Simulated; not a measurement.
**AgCl, pressure series**

Base system: AgCl in the CsCl type structure (space group Pm-3m, No. 221; a = 3.331 Å; a model cell, its experimental status unchecked).

Cell and atoms are relaxed at each pressure.

Method: PBEsol, PAW, cutoff 420 eV, scalar-relativistic without spin-orbit coupling.

Notes on the quantities. hole mass: degenerate bands, along [100].

| change | volume per atom | hole mass | electron mass |
|---|---|---|---|
| base | 18.48 Å³ | 0.30, 1.8 mₑ (at X) | 0.19 mₑ (at Γ) |
| pressure −2 GPa | … | 0.31, 1.9 mₑ (at X) | 0.18 mₑ (at Γ) |
| pressure −1 GPa | 18.79 Å³ | 0.31, 1.8 mₑ (at X) | 0.19 mₑ (at Γ) |
| pressure 0.9 GPa | 18.24 Å³ | 0.30, 1.8 mₑ (at X) | 0.19 mₑ (at Γ) |
| pressure 2.1 GPa | … | 0.29, 1.7 mₑ (at X) | 0.19 mₑ (at Γ) |
| pressure 4.5 GPa | 17.42 Å³ | 0.28, 1.6 mₑ (at X) | 0.19 mₑ (at Γ) |
| pressure 9 GPa | 16.64 Å³ | 0.27, 1.5 mₑ | 0.19 mₑ (at Γ) |
| pressure 15 GPa | 15.84 Å³ | 0.26, 1.4 mₑ (at X) | 0.20 mₑ (at Γ) |
| pressure 22.5 GPa | 15.09 Å³ | 0.25, 1.4 mₑ (at X) | 0.20 mₑ (at Γ) |
| pressure 30 GPa | 14.49 Å³ | 0.24, 1.3 mₑ (at X) | 0.21 mₑ (at Γ) |

**Question.** What belongs in the blanks?

**Answer.** 
- pressure −2 GPa, volume per atom: 19.13 Å³
- pressure 2.1 GPa, volume per atom: 17.94 Å³

The levels and masses belong to the bands next to the band gap. Load acts through the strain it causes; cell and atoms are relaxed under it. Masses are band curvatures over ±0.01 Å⁻¹ around the edge. Stability against distortions was not tested. No other phases were tried under pressure. This is not the structure that AgCl has at room temperature and ambient pressure.
